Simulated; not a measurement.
Abridged output:

```
Pseudopotential: Ga, paw, valence charge 13
Pseudopotential: Pt, paw, valence charge 18
Crystal: 6 atoms, lattice volume = 98.379 Å³
Basis set: ecut = 420 eV, 1917 PW (Γ), exchange–correlation on 72×72×72 points (8 copies of the dense FFT grid, shifted against one another)
Bands: 50, of which v1, the nominal top of the filled ones, is band 44 counted from 1 (43 counted from 0)
Symmetry: 48 space group operations
k-points: 56 of 1331
Functional: x = pbe(κ = 0.804, μ = 0.2195149727645171), c = pbe(β = 0.06672455060314922)
SCF iter   1: F=—  HF=-40177.277985 eV  |F-HF|=—  |Δ(HF+E_count)|=         —  Δρ=2.64e-3  dr2=3.47e-3  ethr=1.77e-3  ⟨swp⟩=5.8  Hψ=9078  notcnv=0
SCF iter   2: F=—  HF=-40177.279552 eV  |F-HF|=—  |Δ(HF+E_count)|=   1.57e-3  Δρ=1.63e-3  dr2=1.51e-3  ethr=3.94e-6  ⟨swp⟩=2.1  Hψ=5468  notcnv=0
SCF 1 converged in 8 iterations: F = -40177.279358 eV  dr2 = 2.81e-10
SCF converged after 8 iterations
Free energy (F): -40177.279358 eV
Internal energy: -40177.251505 eV  (E = F + TS)
E sigma→0 (E₀):  -40177.265431 eV
Entropy (-TS):   -0.027853 eV (-4.642 meV/atom)
Fermi energy:    14.898977 eV
--- Forces (eV/Å), atoms counted from 1 ---
  atom   1  Ga     0.00000000    -0.00000000    -0.00000000
  atom   2  Ga     0.00000000    -0.00000000    -0.00000000
  atom   3  Ga     0.00000000    -0.00000000     0.00000000
  atom   4  Ga     0.00000000    -0.00000000     0.00000000
  atom   5  Pt     0.00000000     0.00000000    -0.00000000
  atom   6  Pt    -0.00000000    -0.00000000     0.00000000
--- Stress (GPa, compression-positive) ---
       -0.003116       0.000000      -0.000000
       -0.000000      -0.003116       0.000000
        0.000000       0.000000      -0.003116
  P = ⅓ Tr σ = -0.0031 GPa (-0.031 kbar)
```

Q: What was computed, and what are the main results?

A: Ga2Pt, 6 atoms in the cell, with PBE (PAW; 420 eV plane waves; no spin-orbit coupling). The last SCF converged to F = -40177.279358 eV, or -6696.2132 eV per atom, at a pressure of 0.00 GPa. The total energy compares only with runs of the same code, potentials and settings.

No phonon test of stability was made. All final runs are without spin polarisation. The cell is Ga₂Pt in the cubic Laves (MgCu2 type) structure (space group Fd-3m, No. 227; a hypothetical phase, not in the database extracts checked).
